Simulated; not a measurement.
# The (000-1) surface of 4H silicon carbide, C-terminated, 2x2 cell from a buckled start (bottom of the slab: 4 H on 4 bottom sites)

All values below come from PBE (plane waves to 420 eV, PAW).

Set-up: 36 atoms, 10.0 Å thick at the start with caps and adatoms (thin: gaps and levels are the slab's own); mesh 5x5x1; 0.025 eV smearing; dipole correction on; 8 atoms held, the rest relaxed; no symmetry held; no spin (in PBE a spin-polarised start ends 1.10 eV a cell lower), no spin-orbit, no U. The slab shows no gap on its mesh.

- work function of the top face = 5.54 eV
- energy released by relaxation = 1.80 eV
- cost = very roughly 8 core-minutes
